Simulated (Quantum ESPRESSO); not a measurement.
A user runs Quantum ESPRESSO on ZrIn₃ (I4/mmm, 4 atoms in the cell) and asks whether the run is sound. The aim is a self-consistent single point with DFT, LDA (PZ), plane waves, GBRV 1.5 ultrasoft (LDA) pseudopotentials.

Input as run:

```fortran
&CONTROL
   calculation = 'scf'
   outdir = './out'
   pseudo_dir = './'
   tprnfor = .true.
   tstress = .true.
/
&SYSTEM
   ibrav = 0
   nat = 3
   ntyp = 2
   ecutwfc = 40
   ecutrho = 320
   occupations = 'smearing'
   smearing = 'cold'
   degauss = 0.0099958
/
&ELECTRONS
   conv_thr = 1e-10
/
ATOMIC_SPECIES
Zr    91.2240  zr_lda_v1.uspp.F.UPF
In   114.8180  in_lda_v1.4.uspp.F.UPF
CELL_PARAMETERS {bohr}
  -4.0666490462     4.0666490462     9.4155358495
   4.0666490462    -4.0666490462     9.4155358495
   4.0666490462     4.0666490462    -9.4155358495
ATOMIC_POSITIONS {crystal}
Zr    0.0000000000    0.0000000000    0.0000000000
In    0.2500000000    0.7500000000    0.5000000000
In    0.7500000000    0.2500000000    0.5000000000
In    0.5000000000    0.5000000000    0.0000000000
K_POINTS {automatic}
8 8 8  1 1 1
```

The program printed (abridged):

```
     Message from routine setup:
     using ibrav=0 with symmetry is DISCOURAGED, use correct ibrav instead
     G-vector sticks info
     --------------------
     sticks:   dense  smooth     PW     G-vecs:    dense   smooth      PW
   [... lines left out ...]
     Zr               12.00    91.22400     Zr( 1.00)
     In               13.00   114.81800     In( 1.00)

     16 Sym. Ops., with inversion, found

   Cartesian axes

     site n.     atom                  positions (alat units)
         1        Zr     tau(   1) = (   0.0000000   0.0000000   0.0000000  )
         2        In     tau(   2) = (   0.3685888  -0.0000000   0.4266979  )
         3        In     tau(   3) = (  -0.0000000   0.3685888   0.4266979  )

     number of k points=    56  Marzari-Vanderbilt smearing, width (Ry)=  0.0100
                       cart. coord. in units 2pi/alat
        k(    1) = (   0.1695656   0.1695656   0.0732368), wk =   0.0312500
        k(    2) = (   0.3391313   0.3391313   0.0732368), wk =   0.0312500
        k(    3) = (   0.5086969   0.5086969   0.0732368), wk =   0.0312500
   [... 53 lines left out ...]

     Dense  grid:    60209 G-vectors     FFT dimensions: (  64,  64,  64)

     Smooth grid:    21265 G-vectors     FFT dimensions: (  45,  45,  45)

     Initial potential from superposition of free atoms

     starting charge      34.9982, renormalised to      38.0000

     negative rho (up, down):  6.561E-02 0.000E+00
     Self-consistent Calculation

     iteration #  1     ecut=    40.00 Ry     beta= 0.70

     negative rho (up, down):  5.994E-02 0.000E+00

     total energy              =    -363.62958293 Ry
     estimated scf accuracy    <       4.39952445 Ry

     iteration #  2     ecut=    40.00 Ry     beta= 0.70

     negative rho (up, down):  5.940E-02 0.000E+00

     total energy              =    -364.89599101 Ry
     estimated scf accuracy    <       1.97978797 Ry

     iteration #  3     ecut=    40.00 Ry     beta= 0.70

     negative rho (up, down):  5.978E-02 0.000E+00

     total energy              =    -365.37612629 Ry
     estimated scf accuracy    <       0.63591929 Ry

   [... 9 blocks of this kind left out ...]

     iteration # 13     ecut=    40.00 Ry     beta= 0.70

     negative rho (up, down):  6.044E-02 0.000E+00

     total energy              =    -365.42233605 Ry
     estimated scf accuracy    <          1.9E-10 Ry

     iteration # 14     ecut=    40.00 Ry     beta= 0.70

     negative rho (up, down):  6.044E-02 0.000E+00
     End of self-consistent calculation

     the Fermi energy is     8.1697 ev

!    total energy              =    -365.42233605 Ry
     estimated scf accuracy    <          5.1E-11 Ry
     smearing contrib. (-TS)   =      -0.00007846 Ry
     internal energy E=F+TS    =    -365.42225759 Ry

     convergence has been achieved in  14 iterations

     negative rho (up, down):  6.044E-02 0.000E+00

     Forces acting on atoms (cartesian axes, Ry/au):

     atom    1 type  1   force =    -0.00000000   -0.00000000   -0.00000000
   [... zero for the other atoms too ...]

     Total force =     0.000000     Total SCF correction =     0.000000

     negative rho (up, down):  6.044E-02 0.000E+00
          total   stress  (Ry/bohr**3)                   (kbar)     P=     -105.48
  -0.00060163   0.00000000   0.00000000          -88.50        0.00        0.00
   0.00000000  -0.00060163   0.00000000            0.00      -88.50        0.00
   0.00000000   0.00000000  -0.00094792            0.00        0.00     -139.44

   JOB DONE.
```

Question: Is anything amiss in this input, and did it matter?

Answer: The run is not sound. The fault is an atom count that does not match the list of atoms. The program trusts the stated count: too many runs off the end of the list, too few drops the atoms past the count, here with only a warning. The last In was left out, so the run computed ZrIn₂ in the cell of ZrIn₃. To fix it, make the count match the list. The run converged in 14 iterations without an error; against the sound input the pressure goes from -7.78 to -10.55 GPa. The full log also holds: “Warning: card IN    0.5000000000    0.5000000000    0.0000000000 ignored”.

The sound input it was made from differs as follows (other fixes are possible):
```diff
-   nat = 3
+   nat = 4
```

With that input, the run converged in 11 iterations: free energy E − TS -6785.3308 eV; Fermi level (on the code's own zero) 12.08 eV; pressure -7.78 GPa (DFT, LDA (PZ), plane waves, GBRV 1.5 ultrasoft (LDA) pseudopotentials).

On the sound input: the starting cell comes from a database of computed structures (which also holds hypothetical and non-ambient phases and stackings), without a prior relaxation at this level. Its lattice was rescaled by a random factor within 2.5 % of one. With a pressure of about -8 GPa the cell is away from its equilibrium volume at this level.
